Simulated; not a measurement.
Start of a relaxation of (Hf,Ce)O2 alloy cell Ce3Hf5O16 (monoclinic (baddeleyite) start), prepared with a machine-learned potential:

```yaml
crystal:
  lattice:
    - [10.48554, -0.02151, -1.59742]
    - [-0.01015, 5.34323, 0.00515]
    - [-0.00069, 0.00531, 5.47760]
  atoms:
    - { symbol: Hf, position: [0.13823, 0.45445, 0.70602] }
    - { symbol: Hf, position: [0.63861, 0.46662, 0.70865] }
    - { symbol: Ce, position: [0.36097, 0.53332, 0.29152] }
    - { symbol: Hf, position: [0.86712, 0.53155, 0.29878] }
    - { symbol: Hf, position: [0.35536, 0.95926, 0.78861] }
    - { symbol: Ce, position: [0.87090, 0.96255, 0.78823] }
    - { symbol: Hf, position: [0.13700, 0.03603, 0.21410] }
    - { symbol: Ce, position: [0.63477, 0.03510, 0.20215] }
    - { symbol: O, position: [0.04421, 0.18004, 0.86710] }
    - { symbol: O, position: [0.52476, 0.19406, 0.83441] }
    - { symbol: O, position: [0.45056, 0.85523, 0.13806] }
    - { symbol: O, position: [0.97268, 0.81440, 0.16260] }
    - { symbol: O, position: [0.47298, 0.69592, 0.66123] }
    - { symbol: O, position: [0.97123, 0.64819, 0.64147] }
    - { symbol: O, position: [0.03249, 0.30979, 0.35609] }
    - { symbol: O, position: [0.54308, 0.35557, 0.35828] }
    - { symbol: O, position: [0.21870, 0.73812, 0.95838] }
    - { symbol: O, position: [0.72677, 0.73144, 0.97732] }
    - { symbol: O, position: [0.27007, 0.23543, 0.01896] }
    - { symbol: O, position: [0.77590, 0.27316, 0.01857] }
    - { symbol: O, position: [0.26550, 0.23208, 0.52829] }
    - { symbol: O, position: [0.77499, 0.25966, 0.52297] }
    - { symbol: O, position: [0.22127, 0.76045, 0.48169] }
    - { symbol: O, position: [0.73186, 0.73759, 0.47651] }
```

All values below come from PBE (plane waves to 420 eV, PAW). No spin–orbit coupling; the runs are not spin-polarised; cerium has no Hubbard term. Its k-point mesh 2×4×4, Fermi–Dirac width 0.01 eV.

Held fixed: nothing of the cell; free forces relaxed under 0.03 eV/Å.

**Question.** What does it relax into, and how much energy is released?

**Answer.** The energy falls by 0.053 eV, and the end has space group P1.

```yaml
crystal:
  lattice:
    - [10.54830, -0.03365, -1.59884]
    - [-0.01564, 5.34694, 0.01007]
    - [0.00040, 0.01036, 5.48962]
  atoms:
    - { symbol: Hf, position: [0.13782, 0.45415, 0.70832] }
    - { symbol: Hf, position: [0.63925, 0.46675, 0.71169] }
    - { symbol: Ce, position: [0.36206, 0.53154, 0.28919] }
    - { symbol: Hf, position: [0.86649, 0.53076, 0.29556] }
    - { symbol: Hf, position: [0.35659, 0.96026, 0.78496] }
    - { symbol: Ce, position: [0.87095, 0.96276, 0.78591] }
    - { symbol: Hf, position: [0.13610, 0.03520, 0.21454] }
    - { symbol: Ce, position: [0.63474, 0.03378, 0.20320] }
    - { symbol: O, position: [0.03912, 0.19185, 0.87970] }
    - { symbol: O, position: [0.52374, 0.20006, 0.83939] }
    - { symbol: O, position: [0.45157, 0.85156, 0.13248] }
    - { symbol: O, position: [0.97577, 0.80429, 0.15561] }
    - { symbol: O, position: [0.47523, 0.70219, 0.65664] }
    - { symbol: O, position: [0.97458, 0.65706, 0.63479] }
    - { symbol: O, position: [0.02904, 0.29699, 0.36598] }
    - { symbol: O, position: [0.54088, 0.34810, 0.36457] }
    - { symbol: O, position: [0.21823, 0.74055, 0.95729] }
    - { symbol: O, position: [0.72845, 0.73227, 0.97963] }
    - { symbol: O, position: [0.26883, 0.23755, 0.01466] }
    - { symbol: O, position: [0.77392, 0.27056, 0.01917] }
    - { symbol: O, position: [0.26545, 0.23387, 0.52608] }
    - { symbol: O, position: [0.77387, 0.25949, 0.52358] }
    - { symbol: O, position: [0.22351, 0.75994, 0.48005] }
    - { symbol: O, position: [0.73382, 0.73847, 0.47701] }
```
